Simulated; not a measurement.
A periodic model of amorphous In₂₄O₃₇Be:

```
BeIn24O37
1.0
    9.26772     0.19169    -0.19623
    0.19169    10.02432     0.39361
   -0.19623     0.39361     9.36443
In O Be
24 37 1
Direct
  0.00099   0.65606   0.26416
  0.09316   0.80520   0.54471
  0.25884   0.02286   0.71517
  0.54877   0.28812   0.61985
  0.92333   0.21751   0.54541
  0.07561   0.68517   0.90047
  0.21271   0.40156   0.75975
  0.69607   0.78818   0.44817
  0.06792   0.32532   0.07018
  0.41748   0.18713   0.97241
  0.71712   0.23283   0.20918
  0.46501   0.68943   0.71631
  0.23061   0.40682   0.39997
  0.22238   0.92171   0.06514
  0.58499   0.88790   0.06131
  0.73997   0.58418   0.99483
  0.87964   0.51960   0.64495
  0.66418   0.98441   0.69476
  0.36346   0.72045   0.34064
  0.37873   0.55075   0.04980
  0.62305   0.49189   0.36650
  0.09011   0.05399   0.32661
  0.92100   0.05951   0.92318
  0.45484   0.08702   0.37351
  0.52220   0.64035   0.50275
  0.73357   0.95162   0.92180
  0.17418   0.63819   0.42823
  0.30102   0.35547   0.03146
  0.05259   0.38256   0.58366
  0.08310   0.09827   0.09236
  0.73982   0.47348   0.81956
  0.21496   0.70950   0.09779
  0.83893   0.25204   0.00310
  0.30163   0.93036   0.28706
  0.03851   0.46843   0.88664
  0.25296   0.19934   0.35413
  0.29635   0.59041   0.82560
  0.67815   0.44462   0.15747
  0.07775   0.03264   0.55955
  0.55430   0.09816   0.15253
  0.57777   0.26901   0.84751
  0.57371   0.77070   0.24757
  0.56517   0.27385   0.38103
  0.08938   0.91189   0.87400
  0.35993   0.40726   0.59287
  0.82347   0.13034   0.71962
  0.82273   0.61595   0.41449
  0.90892   0.19301   0.32777
  0.46255   0.09100   0.62725
  0.90634   0.69698   0.05469
  0.97602   0.69721   0.69316
  0.98395   0.85949   0.34086
  0.66570   0.77938   0.68392
  0.39817   0.97433   0.94046
  0.66206   0.99154   0.45473
  0.53689   0.68561   0.95798
  0.40005   0.52053   0.27436
  0.30482   0.83752   0.62934
  0.22615   0.19358   0.82524
  0.06540   0.45044   0.23714
  0.74394   0.37839   0.55160
  0.72692   0.32503   0.88472
```

Methods: PBE, scalar-relativistic without spin-orbit coupling; r2SCAN, scalar-relativistic without spin-orbit coupling; HSE06, scalar-relativistic without spin-orbit coupling. The geometry was relaxed with PBE at the zone centre alone. Neutral PBE cell, which sets pressure and energy: sampling: a 2×2×2 Γ-centred mesh; Fermi-Dirac width 0.02 eV; no spin polarisation. Exact exchange is cut at the faces of this 9 Å cell, which leaves hybrid gaps a finite-size error.

A CHGNet melt-quench gave the starting glass, which DFT then relaxed. O atoms were pushed apart during the dynamics, to hinder bonds among them. The hot cell started wider than the set density and was brought back towards it in steps. It is the lowest in DFT energy of 2 quenches. It is a model cell: composition and starting density were chosen by hand, and all elements were melted together. No dispersion term was used. Cooling ran many orders faster than in experiment, which tends to leave more defects and strain. Values belong to this one cell and scatter from quench to quench. The volume was held where the preparation left it and the shape relaxed.

**Question.** Give the pressure and the spacing of the highest filled and lowest empty levels.

**Answer.** 
```yaml
Pressure on a 2×2×2 Γ-centred mesh: 0.28 GPa
Largest force and stress component on that mesh (the relaxation ran on the zone centre alone): 0.13 eV/Å and 0.4 GPa
Level gap on a 2×2×2 Γ-centred mesh (PBE): 0.49 eV
Level gap at the zone centre (PBE): 0.49 eV
Level gap at the zone centre (r2SCAN): 0.91 eV
Level gap at the zone centre (HSE06): 1.88 eV
Distance between the nearest levels spread over more than a fifth of the atoms or a third of the atoms of their main element (six at least) (PBE, zone centre): 0.82 eV
```

**Question.** At PBE and the zone centre, how localised are the states just below and above the Fermi level (participation number: the atoms over which a state spreads)?

**Answer.** The highest filled state is spread over 9.5 atoms' worth, largest on O43, with weights by element (charge in smoothed Voronoi cells) O 0.95, In 0.05, Be 0.00. The lowest empty state is spread over 59.3 atoms' worth, largest on In9, with weights by element (charge in smoothed Voronoi cells) O 0.56, In 0.43, Be 0.01.

At PBE the levels at the filled edge of the gap are localised (band-tail or defect states), and the nearest spread-out levels lie 0.8 eV apart at the zone centre.

Bonds are counted up to In-In 3.12 Å, In-O 2.76 Å, In-Be 2.62 Å, O-O 1.58 Å, O-Be 1.94 Å, Be-Be 2.11 Å. Two cations that share two anions don't count as bonded, nor two that share one unless they lie closer than In-In 3.04 Å, In-Be 2.55 Å, Be-Be 2.05 Å.
